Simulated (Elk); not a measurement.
Input and output of a self-consistent single point for Na2AlGe2 (P4/mmm, 5 atoms in the cell) (Elk).

Computed with Elk 10.2.4 with PBEsol, all-electron FP-LAPW, Elk's shipped species files, APW+lo basis with extra local orbitals.

The change in words: lattice scaled by 0.98. Reference geometry:
```yaml
crystal:
  lattice:
    - [2.93429, 0.00000, 0.00000]
    - [0.00000, 2.93429, 0.00000]
    - [0.00000, 0.00000, 14.29703]
  atoms:
    - { symbol: Na, position: [0.50000, 0.50000, 0.61045] }
    - { symbol: Na, position: [0.50000, 0.50000, 0.38955] }
    - { symbol: Al, position: [0.50000, 0.50000, 0.00000] }
    - { symbol: Ge, position: [0.50000, 0.50000, 0.18303] }
    - { symbol: Ge, position: [0.50000, 0.50000, 0.81697] }
```

Reference input (self-consistent single point, DFT, PBEsol, all-electron FP-LAPW, Elk's shipped species files, APW+lo basis with extra local orbitals): xctype = 22; rgkmax = 7.5; stype = 0; swidth = 0.00183747 Ha; ngridk = 8 8 2; gmaxvr = 16 1/bohr; nxlo = 2; lorbcnd = true; lmaxi = 3. This run's input differs from it in these lines:

```diff
@@ -31,5 +31,5 @@
 avec
-    2.9342910000    0.0000000000    0.0000000000
-    0.0000000000    2.9342910000    0.0000000000
-    0.0000000000    0.0000000000   14.2970270000
+    2.8756050000    0.0000000000    0.0000000000
+    0.0000000000    2.8756050000    0.0000000000
+    0.0000000000    0.0000000000   14.0110860000
```

The program printed (abridged):

```
│ Self-consistent loop started │
│ Loop number : 1 │
 total energy                :     -4774.62000902
│ Loop number : 2 │
 total energy                :     -4773.09492434
RMS change in Kohn-Sham potential (target) :   0.6392337029     (  0.1000000000E-05)
Absolute change in total energy (target)   :    1.525084680     (  0.1000000000E-03)
│ Loop number : 3 │
 total energy                :     -4775.71262046
RMS change in Kohn-Sham potential (target) :   0.6566798688     (  0.1000000000E-05)
Absolute change in total energy (target)   :    2.236424949     (  0.1000000000E-03)
│ Loop number : 4 │
   [... lines left out ...]
Absolute change in total energy (target)   :   0.8311749416E-03 (  0.1000000000E-03)
│ Loop number : 16 │
 total energy                :     -4761.67116251
RMS change in Kohn-Sham potential (target) :   0.1612533949E-05 (  0.1000000000E-05)
Absolute change in total energy (target)   :   0.1174168328E-03 (  0.1000000000E-03)
│ Loop number : 17 │
 total energy                :     -4761.67127669
RMS change in Kohn-Sham potential (target) :   0.8798542474E-06 (  0.1000000000E-05)
Absolute change in total energy (target)   :   0.8483230977E-04 (  0.1000000000E-03)
Convergence targets achieved

│ Loop number : 18 │

Energies :
 Fermi                       :     0.133161129006
 total energy                :     -4761.67122546

Density of states at Fermi energy :    53.93605261
 (states/Hartree/unit cell)

Estimated indirect band gap :   0.2373033082E-02
 from k-point      2 to k-point     29
Estimated direct band gap   :   0.1111755622E-01
 at k-point     23

Charges :
 core                        :    44.00000000
 valence                     :    55.00000000
 interstitial                :    6.890040663
 muffin-tins (core leakage)
  species :    1 (Na)
   atom    1                 :    10.09604045     (   0.000000000    )
   atom    2                 :    10.09604045     (   0.000000000    )
  species :    2 (Al)
   atom    1                 :    11.15171284     (  0.4736769001E-03)
  species :    3 (Ge)
   atom    1                 :    30.38308280     (  0.3349105158E-03)
   atom    2                 :    30.38308280     (  0.3349105158E-03)
 total in muffin-tins        :    92.10995934
 total calculated charge     :    98.97378484
 total charge                :    99.00000000
 error                       :   0.2621515966E-01

│ Self-consistent loop stopped │
```

The run converged in 18 iterations. The count includes the last loop, which Elk runs after its targets are met. Against the reference run the total energy goes down by 10.9 meV/atom.

The starting cell comes from a database of computed structures (which also holds hypothetical and non-ambient phases and stackings), without a prior relaxation at this level. Its lattice was rescaled by a random factor within 2.5 % of one. For this run, on top of that: lattice scaled by 0.98. Values depend on the basis (sphere radii, cutoffs, local orbitals), which need not be converged. The log's line on a gap gives a spacing of levels on this mesh, which the program prints for metals too.

Cost on one core of a shared machine: roughly 2 min.
